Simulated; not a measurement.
**rock-salt TiN: the defect Ti interstitial**

The numbers are results of PBE, PAW (plane waves to 420 eV), not measurements. Details: 64-site cell; 4×4×4 shifted k-points; start: void with 4N4Ti nearest; no Hubbard U; finite-size errors of tenths of an eV; the relaxation kept the symmetry of the starting site; relaxed from one start, so a lower configuration may exist.

Neighbours after relaxation, in Å: of the Ti atom: N 1.90, N 1.90, N 1.90, N 1.90.

Formation energies E_f are those of the neutral cell. Chemical conditions: N-rich (Δμ(Ti) = -3.43 eV; only phases computed here count, gases as isolated molecules at 0 K); Ti-rich (Δμ(Ti) = 0.00 eV; only phases computed here count, gases as isolated molecules at 0 K). Reference phases: Ti: hcp Ti.

The name describes the start; the neighbours show where the added atom ended.

```json
[
 {"charge": "0", "moment (μB)": "not spin-polarised", "point group": "Td", "largest move off a lattice site (Å)": "0.45", "E_f, N-rich (eV)": "12.06", "E_f, Ti-rich (eV)": "8.63"}
]
```

Point groups are those of the whole cell at tolerances of 0.03 and 0.1 Å ("near" where only the looser one holds); none is given for unsettled states.
